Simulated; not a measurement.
Structure of liquid or glassy (it is in mid-quench) C120H32 (periodic cell): The frame is taken from the quench, at a set temperature of 2537 K (mean kinetic temperature of the ramp that ends there 2630 K), run with the CHGNet potential and a short-range wall. The volume is set by the preparation, not predicted. It is a model cell: composition and starting density were chosen by hand, and all elements were melted together. Levels lie close to the Fermi energy in this frame, and no moments were tried. The stretch lasted under a few ps.

```xyz
152
Lattice="11.5021 0.0000 0.0000 0.0000 11.5021 0.0000 0.0000 0.0000 11.5021" Properties=species:S:1:pos:R:3 pbc="T T T"
C     11.0480    11.1876     7.2918
C      7.7560     8.2153     1.9050
C      0.7833     3.6183     8.2512
C      9.0751     3.1787     1.8904
C      9.1629     3.6745     6.3260
C      9.5834     7.4270     8.2256
C      3.1493     9.5518     0.0818
C      6.4187    10.3361     4.1888
C      0.5169     6.8047     1.8704
C      8.4929     1.6319     3.3979
C      8.8870     1.2149    10.4106
C      2.2172     3.8529     8.4026
C      5.8592     4.3047     3.5318
C      1.6839     4.6893    10.4534
C      6.3496     5.6021     6.1992
C      4.5322     4.5033     4.5857
C      9.1559     3.7661     7.5647
C      9.3679     9.8339     3.0265
C      0.9456    10.6203     2.3031
C      1.6366    11.4928     5.4520
C      2.2146     8.1132     4.4495
C      3.2623     5.6593     0.3260
C      4.1847     5.0811     5.8224
C      5.5317     5.2483     0.6892
C     10.4587     9.2254     3.3686
C      8.5988     8.9417     2.4231
C      7.4431     5.9834     7.0268
C      4.0889    10.1262     1.2001
C      2.9903    11.2734     5.6398
C      9.0946    11.1095     3.4490
C      9.2701     2.3365     5.6149
C      6.0229     5.6927     3.5905
C      1.8759     5.5825     0.0860
C      8.6819     6.2160     6.1782
C      3.2790     8.9085     4.2328
C      6.6373     4.8966     8.9984
C      2.6040     1.7679     7.1675
C      3.7536     6.9762     8.8487
C      9.1410     0.7419     2.5192
C      3.4594     3.1730     0.4820
C      1.2102    10.9516     0.6381
C      1.9775     1.9307    11.3978
C     10.2953     5.2072     4.4817
C      9.6465     1.9921     9.3326
C      6.5638     6.3180     4.8173
C      7.5914     8.6961     5.1134
C      8.5963     8.1507    10.2159
C      9.7536     8.6346    10.7593
C      0.3856     2.1678     8.0912
C      0.5750     7.4661     8.6539
C      9.3023     1.8984     0.0864
C      3.1337     8.0434     9.5612
C      6.0831     6.1570     2.1557
C      1.6819     0.6088    11.4407
C      8.4825     7.0178     9.1229
C      4.3557    11.4568     9.3550
C     10.5212     4.1838     2.0161
C      1.7219     9.6189     0.6745
C     10.8673     0.3181     8.5487
C      0.9236     8.5585     0.4554
C      5.1962     5.2795     6.9130
C      4.1216     4.6203     0.5931
C      1.5451     8.0600     9.4409
C      3.5155     0.6950     6.5648
C      2.0995     5.5525     4.0096
C      0.5716     8.4728    10.6608
C      7.5518     5.8465     8.4138
C      0.6849     8.1526     1.7653
C     10.7525     5.2214     0.9812
C      2.0883     6.7405     4.8113
C      6.7824     2.3782     9.6434
C      7.4829     3.7268     9.7337
C      3.8300    10.2184     4.7881
C      7.1235     3.6824     3.6647
C      3.7848     8.9698    10.5057
C      0.8806     7.2100     7.0657
C      1.5456     1.0873     7.7502
C      7.0896     7.5523     4.4910
C      8.0812     2.9297     2.8942
C      5.0502    10.6864     4.1295
C      3.9513    10.1698     9.2647
C     10.6820     1.7978     8.4756
C     10.1167    10.1413     6.7710
C      7.6674     3.9676    11.2905
C     10.7902     8.2519    10.1332
C      9.0792     0.9971     1.0867
C      0.5600     5.7210     0.9710
C      1.8879     6.6425     6.3749
C      5.0128     0.8767     8.4511
C      0.1957     9.2491     2.5653
C      8.4623     3.3260     0.5873
C     11.2487     7.2923     6.3219
C     11.0070     4.4751     3.5657
C      9.2154    10.2112     5.7765
C      8.9943     9.0415     5.0874
C      9.3892     0.0037     4.8151
C      4.7028     3.3101     8.3241
C      9.4481     4.8058     5.6710
C      2.0770     3.3112    11.1306
C      4.9401     0.8225     7.1825
C     10.3205     8.4394     4.4701
C      2.3566     4.9814     9.1788
C      1.3344    11.3284     3.4360
C      6.9741     9.8013     5.3310
C      1.1467    10.4900     4.5524
C      5.6231     2.3653     8.7300
C      6.6865     4.7409     0.3771
C      5.3319     4.7683     8.1740
C      3.3659     3.0576     7.9382
C      8.8937     1.3288     4.6535
C     10.8513     7.8852     8.8093
C      7.5996     1.1810    10.0780
C      9.7792     7.0849     6.6910
C      8.8681     3.3352     8.8480
C      1.0279     0.1325     6.7118
C      3.0734     5.9622     8.2564
C      0.8041     9.0083     4.9341
C      6.6230     7.2588     1.6758
C      3.0811     5.8743     6.6751
C     11.2974     8.2503     5.2493
H      6.7355    10.7476     3.4025
H      6.2933     7.5462     0.6278
H      5.5674     1.4040     6.2760
H      6.2906     8.0806     3.8217
H      9.6365     9.7686    11.0144
H      3.7811     0.3242    10.2979
H      6.5231     9.9016     6.3488
H      1.8255     4.5123     4.3129
H      4.0133     2.3820    11.4296
H      4.5928    11.1210     3.2912
H      9.9082     9.8823     7.8597
H      7.6807     8.7016    10.5313
H      2.1148     5.5817     2.9003
H      0.2344     3.6991     3.8581
H     10.1607     5.7325     0.3836
H      0.1367     4.2553     7.9153
H      5.2933     9.7808     1.6373
H      4.7191     7.2712     8.4382
H      1.2720     9.1198     5.8988
H      3.5140     6.8170     0.5109
H      1.0704     0.8118     3.6942
H     10.4785     6.1105     5.0268
H      3.1117     9.9578     8.8009
H      3.8104    11.3409     1.1159
H      3.7587     4.1296     3.7453
H     10.2570     2.0232     5.9644
H      7.3663     3.5018     4.7174
H      7.0224     0.3642    10.1687
H      5.0127     8.9417    10.3828
H      8.2440     0.0907     0.8805
H     10.7141    11.1150     9.3981
H      3.3844     9.9865     2.2009
```

All values below come from PBE-D3(BJ), scalar-relativistic without spin-orbit coupling (plane waves to 420 eV, PAW). Sampling: one k-point at (1/4, 1/4, 1/4); Fermi-Dirac width 0.1 eV; no spin polarisation. One k-point is coarse where levels lie close to the Fermi energy, as here: forces can move by some tenths of an eV/Å on a denser mesh.

### Question
What static pressure (without the ions' kinetic part) does the frame have on this sampling and cutoff?

### Answer
0.50 GPa

### Question
List the forces that the calculation returns.

### Answer

```
atom     Fx     Fy      Fz
----  -----  -----  ------
C1     3.27   0.53   -3.12
C2    -3.00  -3.29    0.82
C3     5.21  -9.04   -0.08
C4     0.22   6.11   -1.59
C5    -0.82  -4.03   -6.10
C6     0.56  -1.63   -2.21
C7     1.32   0.56    4.25
C8    -8.23   0.54    5.16
C9    -0.06  -2.07   -1.08
C10    0.20   4.13   -2.23
C11    4.77   2.59   -2.73
C12    0.12  -3.17   -2.55
C13   -0.92  -0.37    3.51
C14    2.18  -1.13   -0.21
C15    3.22   3.24    0.45
C16   -1.11  -1.71   -1.67
C17   -2.36  -1.05    9.74
C18   -5.22   2.27   -2.23
C19   -2.19  -1.86   -4.14
C20   -2.18  -4.39    4.64
C21    0.98   1.81   -0.57
C22   -0.32   4.36    2.24
C23   -2.00   0.84    3.63
C24   -0.41  -1.75    4.01
C25    8.24  -4.47    0.88
C26   -2.04  -0.03   -2.47
C27    2.22   0.20   -1.88
C28   -1.46   1.79    2.51
C29    4.93   0.35   -0.19
C30    2.87   1.28   -1.29
C31    1.05  -1.30    0.17
C32    0.76   1.71   -3.46
C33   -4.73  -2.40    0.90
C34    4.35  -1.01    2.69
C35    1.09   2.72    2.54
C36   -0.57   0.01   -1.88
C37    6.21  -0.82    2.65
C38    0.31   5.03    0.71
C39   -2.14   0.94    0.47
C40    0.20   3.71   -2.85
C41    0.84   2.01    2.37
C42   -3.57  -2.45   -0.79
C43   -3.06  -1.38    3.83
C44   -3.40   5.53   -0.96
C45   -1.64  -1.63   -0.99
C46    9.74  -6.83   -0.95
C47   -3.66  -2.12   -0.21
C48   -7.84   4.29    1.64
C49    6.02   4.92   -0.93
C50    6.92  -1.22   -8.47
C51   -1.65   0.09    2.18
C52   -4.03  -3.56   -0.05
C53   -1.67  -1.14    1.09
C54    0.12   2.08    1.65
C55    2.07   0.93   -2.29
C56   -0.34   2.06    1.75
C57   -2.84   1.26    1.05
C58    5.97   5.49   -4.40
C59   -1.23  -2.78   -0.93
C60   -0.39  -0.60    0.27
C61    1.21  -1.14   -5.15
C62   -0.26  -0.32   -0.71
C63    2.61   0.91    4.83
C64    2.13   0.38    0.30
C65   -0.91   2.11    0.40
C66    1.68  -2.24   -3.47
C67   -0.27   3.51    1.80
C68   -4.11  -2.68    1.88
C69    1.47  -5.61    4.74
C70   -1.62  -2.91   -0.48
C71    1.06  -0.99   -1.79
C72    0.13  -0.14   -0.95
C73   -2.37  -2.36    0.32
C74    0.01  -2.26   -0.17
C75    2.87  -0.06   -3.35
C76   -0.67  -0.92    5.73
C77   -3.48   3.44   -3.41
C78   -3.47   1.54   -0.34
C79    0.64  -0.44    1.66
C80    0.62  -1.16    1.21
C81    2.11   1.64    1.43
C82   -1.05  -6.67    3.43
C83    2.41   2.96    6.34
C84   -3.17   2.74   -2.66
C85    6.95  -0.40   -0.30
C86   -1.95  -4.60    2.54
C87    6.00   4.33    0.64
C88    5.41  -2.33   -4.17
C89    1.24   1.86    5.60
C90    1.35   2.64   -0.58
C91    6.76  -4.30    1.55
C92   -4.50   2.51   -2.52
C93    0.56  -2.59   -3.84
C94    1.67   5.84   -1.63
C95   -2.39  -5.45   -0.75
C96   -1.88  -2.93   -2.24
C97    1.43   2.71   -0.24
C98    0.58   6.78   -5.53
C99    2.96  -1.09    0.94
C100  -2.03   0.57  -10.15
C101  -8.62   2.14   -3.32
C102   0.45   2.13   -0.22
C103  -2.47  -3.87   -1.32
C104  -4.67   5.36    3.06
C105  -1.69   1.28   -0.86
C106  -0.11  -4.47    3.14
C107   0.06  -0.55   -1.07
C108   2.47  -4.52    3.98
C109  -5.88  -1.69   -1.03
C110   0.62   2.72    7.20
C111  -6.60  -1.11    1.60
C112  -5.86   4.17   -2.53
C113  -1.44  -1.50    4.33
C114   0.40  -0.50    0.25
C115  -5.16   1.51    2.80
C116  -0.73  -2.83    0.99
C117  10.21   5.09   -0.01
C118   3.24   5.26   -3.69
C119  -1.66  -0.57    1.43
C120  -0.06  -5.97    4.01
H121   4.28   2.38   -6.22
H122   0.08  -0.59    0.79
H123  -0.78  -1.26    2.78
H124   0.84  -1.21    0.10
H125   0.32  -1.92    0.88
H126   1.80   0.27   -0.41
H127  -0.07   0.60   -0.60
H128   0.45   1.25    0.70
H129   0.50   0.56    1.01
H130   0.55   1.44   -1.82
H131  -0.90  -1.76   -1.26
H132   0.09  -0.89   -0.27
H133   0.56   0.47    0.83
H134  -0.52  -0.10    0.23
H135  -3.76   1.36   -3.31
H136  -3.82   4.39   -0.87
H137  -3.38   0.90   -2.13
H138   0.54  -0.23    0.15
H139   1.00  -0.10    1.34
H140   0.47  -2.29   -0.01
H141   0.71   1.83   -0.77
H142   0.92   1.85   -1.68
H143  -3.56  -1.20   -3.45
H144   1.59  -2.35    0.16
H145   1.20   1.26    2.08
H146  -0.10  -0.75    0.69
H147  -0.65  -0.94    0.33
H148  -2.18  -3.25    0.33
H149  -2.76  -0.76    1.41
H150   2.35   1.08   -0.93
H151  -0.78   0.96   -0.11
H152   1.90  -0.10   -1.93
```
(forces in eV/Å)
